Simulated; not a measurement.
Time series of an NVE run of InSb (zinc blende), cell In32Sb32, with the crystal as the starting point [in the run: it stayed crystalline; density 5.20 g/cm³, volume +11 % from the start crystal's, which was set at a = 6.48 Å and not relaxed in PBE, so this is not thermal expansion alone; k-points: Γ only]. All values below come from PBE (plane waves, PAW). Free energies are counted from the first row's. On the run's last frame a denser k-mesh moved the forces by 0.054 eV/Å rms, the static pressure by -0.58 GPa and the free energy by -58 meV/atom, which is about how far such values are converged.

```csv
t (fs),F − F0 (eV),E_kin (eV),P (GPa)
0.0,0.000,4.355,0.00
96.0,-0.120,4.475,-0.02
192.0,-0.827,5.181,-0.06
288.0,-0.945,5.299,0.06
384.0,-0.614,4.967,-0.07
480.0,-0.667,5.021,-0.16
576.0,-0.555,4.909,-0.23
672.0,0.174,4.183,0.00
768.0,-1.259,5.613,-0.11
864.0,-0.919,5.273,-0.09
960.0,-0.242,4.597,-0.11
1056.0,-0.230,4.585,-0.02
1152.0,-0.961,5.315,-0.10
1248.0,-0.540,4.894,-0.14
1344.0,-0.352,4.707,-0.07
1440.0,-0.874,5.229,0.06
1536.0,-0.276,4.630,-0.01
1632.0,-0.614,4.967,-0.09
1728.0,-0.567,4.920,-0.07
1824.0,-0.624,4.979,0.07
1920.0,-0.667,5.021,0.02
2016.0,-0.700,5.053,0.08
2112.0,-1.170,5.523,-0.09
2208.0,-0.856,5.209,-0.16
2304.0,-0.043,4.397,0.04
2400.0,-0.468,4.823,0.08
2496.0,-0.600,4.954,0.00
2592.0,-0.544,4.898,-0.06
2688.0,-0.535,4.888,-0.07
2784.0,-0.450,4.805,-0.15
2880.0,-0.771,5.126,-0.09
```

### Question
Estimate the mean temperature and pressure of the run and judge its energy conservation.

### Answer
With 3N − 3 = 189 degrees of freedom, T = 2⟨E_kin⟩/((3N − 3)k_B) = 602 ± 2 K over all steps; mean pressure -0.05 ± 0.01 GPa; F + E_kin drifts by 0.00 meV/atom per ps, negligible against the kinetic energy of 77 meV/atom.
